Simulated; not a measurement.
**Worked sum: energy of one form of ZrTa over another**

This concerns the energy of one form of ZrTa over another. The value is E(A) − E(B), in meV per atom.

A: ZrTa (P4/mmm), 2 atoms in the cell; this is a structure built by hand that this text hasn't matched to a measured one.
```yaml
crystal:
  lattice:
    - [2.91148, 0.00000, 0.00000]
    - [0.00000, 2.91148, 0.00000]
    - [0.00000, 0.00000, 4.84934]
  atoms:
    - { symbol: Ta, position: [0.00000, 0.00000, 0.00000] }
    - { symbol: Zr, position: [0.50000, 0.50000, 0.50000] }
```

B: ZrTa (CsCl type, Pm-3m), 2 atoms in the cell; this is a structure built by hand that this text hasn't matched to a measured one.
```
TaZr
1.0
    3.44315     0.00000     0.00000
    0.00000     3.44315     0.00000
    0.00000     0.00000     3.44315
Ta Zr
1 1
Direct
  0.00000   0.00000   0.00000
  0.50000   0.50000   0.50000
```

The program with PAW potentials; structures come from PBE relaxations, nuclei static, no net charge. The program runs with its default PAW set. Other levels take these structures, unless marked own geometry. The lattices are those relaxed with PBE, so at other levels the solids can be strained, which adds to the spread. A dispersion term (D3(BJ), or D4 for r2SCAN) was computed beside these levels and is taken off wherever the name lacks it. Spin-orbit coupling is left out.

Total energies of the cells in eV, at zero smearing width. They compare only within one column; the weights balance every element.

| cell | atoms | weight | r2SCAN | r2SCAN (own geometry) |
|---|---|---|---|---|
| A: ZrTa (P4/mmm) | 2 | +1 | -14138.89195 | -14138.89294 |
| B: ZrTa (CsCl type) | 2 | −1 | -14138.85257 | -14138.85340 |

r2SCAN: (-14138.89195) − (-14138.85257) = -0.039 eV; dividing by 2 atoms gives -20 meV/atom.

r2SCAN (own geometry): (-14138.89294) − (-14138.85340) = -0.040 eV; dividing by 2 atoms gives -20 meV/atom.

What follows from the r2SCAN value: Against the thermal energy at 300 K, k_BT = 25.9 meV, the difference of 19.7 meV per atom is 0.76 k_BT. To turn the order at 1000 K, where k_BT = 86.2 meV, the higher one would need 0.23 k_B per atom more entropy.
